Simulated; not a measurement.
Consider TiB₂ (space group P6/mmm, No. 191).

Space group P6/mmm (No. 191); a = b = 3.025 Å, c = 3.223 Å, α = β = 90.00°, γ = 120.00°

```
atom  site  symmetry       x       y       z
----  ----  --------  ------  ------  ------
Ti      1a     6/mmm  0.0000  0.0000  0.0000
B       2d      -6m2  0.3333  0.6667  0.5000
```

Computed with Kohn–Sham DFT with the r2SCAN functional, run with PAW and 500 eV plane waves, without spin-orbit coupling.

Base values:

The lattice parameter a comes out as 302.5 pm and the c/a ratio comes out as 1.065.

The change: full substitution B → C, then cell and atoms are relaxed.

### Question
What happens to the lattice parameter a?

### Answer
The lattice parameter a decreases by 36.6 pm (302.5 pm → 265.9 pm).

### Question
How does this affect the c/a ratio?

### Answer
The c/a ratio rises by 0.3865, from 1.065 to 1.452.

Stability against distortions was not tested. As relaxed here, TiC2 is a hypothetical phase, not in the database extracts checked. The final runs are not spin-polarised. TiC2 kept the space group P6/mmm and the parent's atomic sites on relaxing, but its cell shrank markedly along a and stretched along c.
